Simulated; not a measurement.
## P, response to strain

Start from P in the black-P type structure (space group Cmce, No. 64; a = 3.302 Å, b = 10.691 Å, c = 4.467 Å; layered, stacked along the Cartesian y axis). Axes: x, y, z lie along a, b, c of the conventional cell.

Strains are applied to the cell and any free atomic positions relax; under biaxial strain the out-of-plane vector relaxes too.

The values are results of an electronic-structure code, r2SCAN+rVV10, PAW, cutoff 500 eV, without spin-orbit coupling, not measurements.

Notes on the quantities. pressure: mean of the normal stresses; band gap: uncertain: the edges found look like a band crossing or inverted bands; the base alone.

```json
[
 {"change": "base", "pressure": "0.0 GPa", "volume per atom": "19.71 Å³", "space group": "Cmce (No. 64)", "band gap": "under 0.05 eV"},
 {"change": "biaxial strain −3.48 %, plane normal [001]", "pressure": "3.3 GPa", "volume per atom": "18.75 Å³", "space group": "Cmce (No. 64)", "band gap": "zero"},
 {"change": "biaxial strain −2.64 %, plane normal [001]", "pressure": "2.4 GPa", "volume per atom": "18.99 Å³", "space group": "Cmce (No. 64)", "band gap": "zero"},
 {"change": "biaxial strain −0.56 %, plane normal [001]", "pressure": "(withheld)", "volume per atom": "(withheld)", "space group": "Cmce (No. 64)", "band gap": "zero"},
 {"change": "biaxial strain +0.48 %, plane normal [001]", "pressure": "-0.4 GPa", "volume per atom": "19.84 Å³", "space group": "Cmce (No. 64)", "band gap": "zero"},
 {"change": "isotropic strain −1.65 %", "pressure": "2.4 GPa", "volume per atom": "18.75 Å³", "space group": "Cmce (No. 64)", "band gap": "zero"},
 {"change": "isotropic strain +1.01 %", "pressure": "-1.27 GPa", "volume per atom": "20.31 Å³", "space group": "Cmce (No. 64)", "band gap": "0.17 eV"},
 {"change": "uniaxial strain ε_yy = −2.24 %", "pressure": "0.5 GPa", "volume per atom": "19.27 Å³", "space group": "Cmce (No. 64)", "band gap": "zero"},
 {"change": "tensor shear ε_yz = +0.69 %", "pressure": "0.01 GPa", "volume per atom": "19.71 Å³", "space group": "C2/m (No. 12)", "band gap": "under 0.05 eV"},
 {"change": "tensor shear ε_xy = −0.63 %", "pressure": "0.00 GPa", "volume per atom": "19.71 Å³", "space group": "P2_1/c (No. 14)", "band gap": "under 0.05 eV"}
]
```

Problem. What belongs in the blanks?

Solution. 
- biaxial strain −0.56 %, plane normal [001], pressure: 0.5 GPa
- biaxial strain −0.56 %, plane normal [001], volume per atom: 19.56 Å³

The mesh was chosen for an insulator and is coarse for the gapless case. No symmetry-breaking start was tried, so stability is untested. A zero or small gap at this level can be the functional's error rather than a property of the material.
